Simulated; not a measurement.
Step 2 of the relaxation of Ti interstitial in monoclinic HfO2, charge +1: positions (Å) and forces (eV/Å). All values below come from PBE, PAW (plane waves to 420 eV). 2×2×2 shifted k-points, spin-polarised from a moment of 1 μB. The relaxation began from the geometry relaxed at the charge before, with small random moves. Other starts of this defect can end lower.

```
97
Lattice="10.3230 0.0000 0.0034 0.0000 10.4240 0.0000 -1.8001 0.0000 10.5525" Properties=species:S:1:pos:R:3:forces:R:3 pbc="T T T"
Hf     1.4472     0.2603     0.9342   -0.0776    0.0014   -0.1648
Hf     0.8618     2.4493     3.7216    0.0590    0.2009    0.0456
Hf     3.5088     2.8525     1.5321    0.0977    0.0039    0.0805
Hf     3.0541     5.0028     4.1851   -0.1796   -0.1710    0.0149
O     -0.4406     0.8443     4.4435    0.0764    0.3560    0.2357
O      0.0589     1.7483     1.7625    0.3381    0.1406    0.1739
O      1.4509     3.8846     5.1474    0.0929    0.0065    0.2479
O      1.8934     3.9490     2.5398    0.1336    0.0558   -0.2328
O      2.4830     1.3089     2.6975   -0.2577   -0.2564    0.0911
O      2.9608     1.4210     0.0407   -0.0551    0.0174   -0.0721
O      4.2501     3.4852     3.4555   -0.0834    0.1217    0.0284
O      4.6786     4.3559     0.8173   -0.1183   -0.0440   -0.0462
Hf     0.3385     0.2223     6.3634   -0.0791   -0.0301    0.4813
Hf    -0.0924     2.4265     8.9762    0.0384   -0.0860   -0.0501
Hf     2.5881     2.8378     6.8229    0.0291    0.0202    0.0317
Hf     2.1151     5.0035     9.4533    0.1788   -0.0353    0.0571
O     -1.2630     0.8852     9.7097   -0.0452    0.0670   -0.1364
O     -0.8481     1.7410     7.0760   -0.0641    0.0282   -0.0549
O      0.5264     3.9040    10.4359    0.0094   -0.0603    0.0059
O      0.9986     3.9533     7.7878   -0.0600   -0.0220    0.0203
O      1.4775     1.2590     7.9917    0.0188   -0.0404    0.0492
O      1.9397     1.3586     5.3955   -0.3133   -0.1994   -0.5221
O      3.3175     3.4853     8.7463   -0.0203   -0.0070   -0.0261
O      3.7826     4.3349     6.0931   -0.0164   -0.0173    0.0151
Hf     1.2250     5.4582     1.0958    0.0432   -0.0995    0.0666
Hf     0.8161     7.5826     3.7510   -0.0149   -0.5767    0.0891
Hf     3.4667     8.0510     1.5580    0.2855   -0.3597   -0.1706
Hf     2.9868    10.2142     4.1621    0.5148    0.2918    0.3507
O     -0.3862     6.0881     4.4554   -0.1787   -0.1562    0.1557
O      0.0120     6.9507     1.8296    0.1266    0.0982    0.0503
O      1.4151     9.0770     5.1863   -0.0536    0.1808   -0.3680
O      1.7683     9.1839     2.5205    0.0155    0.1592    0.1996
O      2.3769     6.4693     2.7600   -0.0389    0.1095   -0.1792
O      2.8222     6.5721     0.1220   -0.0118    0.0204   -0.0232
O      4.1694     8.6727     3.4595   -0.4053    0.2750    0.0491
O      4.6622     9.5596     0.8106   -0.1667   -0.0514    0.0914
Hf     0.3364     5.4395     6.3724   -0.0063    0.0471   -0.1804
Hf    -0.1040     7.5966     9.0046   -0.0965   -0.1103   -0.0319
Hf     2.5707     8.0482     6.8141    0.1565   -0.1691   -0.0141
Hf     2.1671    10.2037     9.4162    0.0853    0.1757   -0.0720
O     -1.3089     6.1008     9.7434    0.0396   -0.0069    0.0448
O     -0.8593     6.9338     7.1114   -0.0323    0.0481    0.0179
O      0.5750     9.0796    10.4151    0.0443    0.1672    0.0346
O      0.9831     9.1617     7.7941    0.0044    0.0313   -0.0501
O      1.4848     6.4697     8.0173   -0.0605    0.1126    0.1156
O      1.9325     6.5650     5.3844    0.0853   -0.0325    0.0967
O      3.3321     8.6946     8.7196   -0.0864    0.0113   -0.0560
O      3.7239     9.5912     6.0964   -0.1055   -0.2294    0.0682
Hf     6.4086     0.1937     1.1090   -0.1228    0.3002   -0.0618
Hf     5.9518     2.3820     3.7447   -0.1829    0.0073   -0.1060
Hf     8.6240     2.8523     1.5444   -0.2283    0.2866    0.0010
Hf     8.1975     4.9881     4.1903    0.0867    0.0553   -0.0354
O      4.7362     0.8620     4.4660    0.3021    0.1111   -0.0294
O      5.2687     1.7460     1.8305    0.0379   -0.0417   -0.0418
O      6.6095     3.8658     5.1631   -0.0243   -0.1290    0.0855
O      7.0512     3.9485     2.5369    0.1458    0.0500    0.0976
O      7.6416     1.2307     2.7617    0.0343   -0.0111    0.0210
O      8.0071     1.3475     0.1370    0.0363   -0.1447   -0.0564
O      9.4290     3.4864     3.4737   -0.1987   -0.1347   -0.2417
O      9.8281     4.3477     0.8256    0.0606   -0.0329   -0.0302
Hf     5.4567     0.2191     6.4154   -0.2096    0.0425    0.0300
Hf     5.0553     2.3893     9.0357   -0.0623    0.0613   -0.0371
Hf     7.7376     2.8338     6.8254   -0.0077    0.1242    0.0832
Hf     7.2940     4.9973     9.4719   -0.0760   -0.0079   -0.0100
O      3.8937     0.8459     9.7381    0.0875    0.1124   -0.0731
O      4.3033     1.7361     7.1256    0.0094    0.0562    0.0292
O      5.6979     3.8715    10.4650    0.0044    0.0541   -0.1295
O      6.1572     3.9567     7.8229   -0.0596   -0.0514   -0.1066
O      6.6451     1.2663     8.0526   -0.0018   -0.0096    0.0512
O      7.0560     1.3341     5.4206   -0.1444   -0.0559   -0.0175
O      8.4877     3.5031     8.7204    0.0958   -0.0569    0.0122
O      8.9352     4.3363     6.0891    0.0370   -0.0254    0.0482
Hf     6.3814     5.4355     1.1033    0.1909    0.1457    0.0579
Hf     5.9213     7.5908     3.7552   -0.0044   -0.3303   -0.1190
Hf     8.5760     8.0044     1.5735   -0.0758   -0.4610   -0.0842
Hf     7.9840    10.1575     4.3228    0.1984    0.2201    0.1580
O      4.7621     6.0753     4.4727    0.0455    0.0621    0.0267
O      5.1790     6.9490     1.8300    0.0224   -0.0773   -0.0062
O      6.4590     9.0087     5.2487    0.1718    0.0320   -0.0418
O      6.9274     9.1359     2.5743    0.3924   -0.0242    0.0934
O      7.5405     6.4896     2.7498   -0.2084   -0.0852    0.2236
O      7.9906     6.5676     0.1517   -0.1515   -0.2043   -0.3353
O      9.3619     8.6432     3.5409   -0.4159    0.2026   -0.1725
O      9.8716     9.5715     0.8501   -0.0675   -0.1942   -0.2524
Hf     5.5096     5.4319     6.3891   -0.0437   -0.0016    0.0494
Hf     5.0397     7.5975     9.0191    0.1257   -0.2044    0.0122
Hf     7.7196     8.0193     6.8528   -0.0309   -0.1969    0.2469
Hf     7.2821    10.2092     9.4648    0.1281    0.0707   -0.1963
O      3.8497     6.0939     9.7526    0.0772    0.0701   -0.0462
O      4.3095     6.9466     7.1012    0.0121    0.0145   -0.0211
O      5.6887     9.0701    10.4527    0.2920    0.2833    0.3563
O      6.1434     9.1702     7.8446    0.0230    0.0621   -0.0181
O      6.6332     6.4832     8.0536    0.0017   -0.0275    0.0076
O      7.1046     6.5243     5.4043    0.0105    0.1636    0.0035
O      8.4786     8.6859     8.7690   -0.0543    0.0821   -0.0172
O      8.8836     9.5457     6.1380    0.0395    0.0423   -0.0577
Ti    -0.4056    -0.0080     2.6512   -0.1430   -0.1912    0.0906
```

The cell's energy here lies 0.19 eV above the relaxed end, reached after 8 steps.
